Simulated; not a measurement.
Start from ZnSiP₂ in the chalcopyrite structure (space group I-42d, No. 122; a = 5.419 Å, c = 10.540 Å). Axes: x, y, z lie along a, b, c of the conventional cell.

Level of theory: PBE (PAW, without spin-orbit coupling).

Before the change:

```
Quantity                                      Result
-----------------------------  ---------------------
Band gap                                     1.36 eV
Shortest interatomic distance               227.2 pm
Valence-band top at Γ          0.00, -0.13, -0.13 eV
Gap character                            direct at Γ
```

Modification: uniaxial strain ε_xx = −3.00 %, all other strain components held at zero, atoms relaxed at fixed cell.

Q: Estimate the effect on the energy relative to the base, largest internal atomic displacement, band gap, shortest interatomic distance, valence-band top at Γ and gap character.

A: The energy grows by 7.5 meV/atom; the largest internal atomic displacement amounts to 0.013 Å; the band gap falls by 0.095 eV to 1.26 eV; the shortest interatomic distance shrinks by 2.1 pm to 225.1 pm; the valence-band top at Γ (three highest levels, from the VBM) becomes 0.00, -0.03, -0.18 eV (base: 0.00, -0.13, -0.13 eV); the gap character goes from direct at Γ to indirect, Γ → X–F₂ (33 % along).

Whether these cells are dynamically stable was not tested. k-point labels follow each cell's own Brillouin zone.
